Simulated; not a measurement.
The parent structure is Si in the diamond structure (space group Fd-3m, No. 227).

```
Si
1.0
    0.00000     2.71682     2.71682
    2.71682     0.00000     2.71682
    2.71682     2.71682     0.00000
Si
2
Direct
  0.00000   0.00000   0.00000
  0.25000   0.25000   0.25000
```

Cartesian axes are those of the cell as printed.

Computed with PBEsol (PAW; 420 eV plane waves; no spin-orbit coupling).

Strains are applied to the cell and any free atomic positions relax; under biaxial strain the out-of-plane vector relaxes too; under stress the whole cell relaxes.

One change was made to it. Results:

```tsv
quantity	base	after
band gap	0.47 eV	0.42 eV
smallest direct gap	2.52 eV	2.48 eV
```

Which of these changes matches the shifts?
A. uniaxial strain ε_yy = +3.91 %
B. tensor shear ε_xy = +1.30 %
C. biaxial strain +0.74 %, plane normal [001], relaxed out of plane
D. uniaxial stress, 1 GPa tension along z

D, uniaxial stress, 1 GPa tension along z. For comparison, the band gap in the other runs: uniaxial strain ε_yy = +3.91 % gives 0.33 eV; biaxial strain +0.74 %, plane normal [001], relaxed out of plane gives 0.34 eV; tensor shear ε_xy = +1.30 % gives 0.27 eV.

Stability under load was not tested beyond the relaxation. A zero or small gap of Si under tensor shear ε_xy = +1.30 % can be the functional's error rather than a property of the material.
